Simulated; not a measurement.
## PbSe (Cmcm, No. 63, 4 atoms in the cell; start mp-1063670; high-pressure phase): band gap by level of theory

No measured value is used here.

```csv
level (code),value (eV),cell (Å³/atom)
LDA,[?],26.69
PBEsol,0.63,27.65
r²SCAN,[?],29.39
r²SCAN-D4,1.23,28.82
r²SCAN+rVV10,1.16,28.41
HSE06,1.70,29.45
PBE0,2.24,29.41
```

### Question
Some entries are withheld; supply them.

### Answer

- LDA, value (eV): 0.57
- r²SCAN, value (eV): 1.25

Computed values are for a static lattice. Levels without +SOC have no spin–orbit coupling; where heavier elements are present it shifts gaps, mostly down, and can invert bands.  r²SCAN-D4, HSE06, PBE0: the gap is read on the k mesh or supercell of the run alone and can be too large. r²SCAN-D4, HSE06: the relaxation could not lower the start's symmetry, so the cell can be a saddle point above a distorted one. Values are at the level's own cell relaxed at zero pressure, not at the pressures where this phase forms; PBE0 at the r²SCAN cell. Cutoffs and k meshes differ between the levels. The program's density-functional and Hartree–Fock values are scalar-relativistic unless marked +SOC, with PAW data made under PBE.

A start named mp-… is a Materials Project structure, which need not be a measured phase.
